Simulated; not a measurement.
System: GaSe (P-6m2, No. 187). Method: r²SCAN+rVV10 (plane waves, PAW).

Numerical settings: plane-wave cutoff 500 eV, 12×12×2 k mesh (along the axes of the cell as run), Fermi–Dirac smearing 0.05 eV, scalar-relativistic PAW data made under PBE.

Computed at the level's own relaxed cell.

What does this level give for the equilibrium volume per atom, lattice constant a and lattice parameter c?


- equilibrium volume per atom = 24.53 Å³/atom
- lattice constant a = 3.755 Å
- lattice parameter c = 16.066 Å

Cost on a shared machine: around 11 core-minutes (rough).

The program is an electronic-structure code.
